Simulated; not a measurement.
A set of related cells and their band gap.

Cell A: BN (Pm-3n), 12 atoms in the cell; this is a structure built by hand that this text hasn't matched to a measured one, k-point mesh 8×8×8 on the run's own vectors.
```yaml
crystal:
  lattice:
    - [4.44040, 0.00000, 0.00000]
    - [0.00000, 4.44040, 0.00000]
    - [0.00000, 0.00000, 4.44040]
  atoms:
    - { symbol: B, position: [0.25000, 0.50000, 0.00000] }
    - { symbol: B, position: [0.75000, 0.50000, 0.00000] }
    - { symbol: B, position: [0.00000, 0.25000, 0.50000] }
    - { symbol: B, position: [0.00000, 0.75000, 0.50000] }
    - { symbol: B, position: [0.50000, 0.00000, 0.25000] }
    - { symbol: B, position: [0.50000, 0.00000, 0.75000] }
    - { symbol: N, position: [0.50000, 0.25000, 0.00000] }
    - { symbol: N, position: [0.50000, 0.75000, 0.00000] }
    - { symbol: N, position: [0.00000, 0.50000, 0.25000] }
    - { symbol: N, position: [0.00000, 0.50000, 0.75000] }
    - { symbol: N, position: [0.25000, 0.00000, 0.50000] }
    - { symbol: N, position: [0.75000, 0.00000, 0.50000] }
```

Cell B: AlN (Pm-3n), 12 atoms in the cell; this is a structure built by hand that this text hasn't matched to a measured one, k-point mesh 6×6×6 on the run's own vectors.
```xyz
12
Lattice="5.3726 0.0000 0.0000 0.0000 5.3726 0.0000 0.0000 0.0000 5.3726" Properties=species:S:1:pos:R:3 pbc="T T T"
Al     1.3431     2.6863     0.0000
Al     4.0294     2.6863     0.0000
Al     0.0000     1.3431     2.6863
Al     0.0000     4.0294     2.6863
Al     2.6863     0.0000     1.3431
Al     2.6863     0.0000     4.0294
N      2.6863     1.3431     0.0000
N      2.6863     4.0294     0.0000
N      0.0000     2.6863     1.3431
N      0.0000     2.6863     4.0294
N      1.3431     0.0000     2.6863
N      4.0294     0.0000     2.6863
```

Cell C: GaN (Pm-3n), 12 atoms in the cell; this is a structure built by hand that this text hasn't matched to a measured one, k-point mesh 6×6×6 on the run's own vectors.
```yaml
crystal:
  lattice:
    - [5.57150, 0.00000, 0.00000]
    - [0.00000, 5.57150, 0.00000]
    - [0.00000, 0.00000, 5.57150]
  atoms:
    - { symbol: Ga, position: [0.25000, 0.50000, 0.00000] }
    - { symbol: Ga, position: [0.75000, 0.50000, 0.00000] }
    - { symbol: Ga, position: [0.00000, 0.25000, 0.50000] }
    - { symbol: Ga, position: [0.00000, 0.75000, 0.50000] }
    - { symbol: Ga, position: [0.50000, 0.00000, 0.25000] }
    - { symbol: Ga, position: [0.50000, 0.00000, 0.75000] }
    - { symbol: N, position: [0.50000, 0.25000, 0.00000] }
    - { symbol: N, position: [0.50000, 0.75000, 0.00000] }
    - { symbol: N, position: [0.00000, 0.50000, 0.25000] }
    - { symbol: N, position: [0.00000, 0.50000, 0.75000] }
    - { symbol: N, position: [0.25000, 0.00000, 0.50000] }
    - { symbol: N, position: [0.75000, 0.00000, 0.50000] }
```

All numbers come from an electronic-structure code, plane waves with PAW, the program's default PAW set, cutoff 420 eV, 500 eV for r2SCAN. The structures are at rest with PBE; other levels are single points on them. HSE06 runs on coarser k-point meshes, its gaps mended by the PBE difference between the two meshes. Neutral cells; Fermi-Dirac smearing of at most 0.05 eV in the solids, energies taken to zero width. The lattices are those relaxed with PBE, so at other levels the solids can be strained, which adds to the spread. The structures are the rest points that the relaxations reached, not proven lowest. The runs are scalar-relativistic, without spin-orbit coupling. A dispersion term ran beside these levels; it doesn't touch the electrons. Gaps are highest filled to lowest empty Kohn-Sham level on the run's k-point mesh, states of defects and surfaces included; edges off the mesh make the true gap smaller, and under 0.08 eV counts as none.

Problem. Predict the band gap (eV) of each cell with PBE.

Solution. 
```json
[
 {"system": "A", "PBE": "4.58 (indirect)"},
 {"system": "B", "PBE": "2.64 (direct)"},
 {"system": "C", "PBE": "1.50 (direct)"}
]
```

With PBE the value is lowest for C and highest for A.

Problem. And at the other levels?

Solution. 
| system | r2SCAN | HSE06 |
|---|---|---|
| A | 4.77 (indirect) | 5.89 |
| B | 2.96 (direct) | 3.88 |
| C | 1.74 (direct) | 2.65 |

With r2SCAN the value is lowest for C and highest for A. With HSE06 the value is lowest for C and highest for A.
